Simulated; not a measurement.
# Pd: stress against strain

Pd (fcc, Fm-3m, 15.355 Å³/atom at rest) under an equal strain ε in the (111) plane with the normal axis free, as in a coherent film. PBE in a plane-wave DFT program (PAW, default set), 420 eV, 29×29×29 Γ-centred mesh, Fermi-Dirac smearing 0.10 eV; ions are relaxed within the symmetry of each cell. Stress is positive for a compressed cell.

Here s stands for strain and y for stress xx.

| strain (%) | stress xx (GPa) |
|---|---|
| -1.25 | 3.75 |
| -0.83 | 2.41 |
| -0.42 | 1.19 |
| 0.00 | 0.00 |
| 0.42 | -1.12 |
| 0.83 | -2.16 |
| 1.25 | -3.16 |
| 2.50 | ? |

Fit y of the 7 rows that show it with a straight line. Means: s 0, y 0.130. About the means, the sum of products is -13.401 and the sum of squares of s is 4.8556; the slope is their ratio. Least squares gives y = 0.130 - 2.7599·s. Residuals (row less fit): 0.170, -0.011, -0.099, -0.130, -0.091, 0.001, 0.160; standard error 0.134 (degrees of freedom: 5). The slope gives the biaxial elastic modulus of this plane = 276 ± 6 GPa.

Problem. Predict the withheld y at s = 2.50 from the fit, and compare with the calculation.

Solution. y = 0.130 - 2.7599 × 2.50 = -6.770 GPa. The calculation gives -5.82 GPa, 0.950 GPa above the prediction (9.9 % of the range of y in the table). The row lies outside the fitted rows, so this is an extrapolation. From the scatter of the fitted rows alone, a prediction at this place has a standard error of 0.209 GPa, so the miss is 4.5 times that.

One order more, fitted to all 13 runs of the series, follows each within 0.04, so the miss is the next term of a smooth law. In a metal these values are sensitive to mesh and smearing; energies are taken to zero smearing, stresses follow the free energy. Rows are the converged runs of the series near zero and its far end; series whose fitted rows scatter by over a few per cent of the range, as at a crossing or softening among them, aren't shown in this form. Most that stay on the fit to the last digits aren't either.
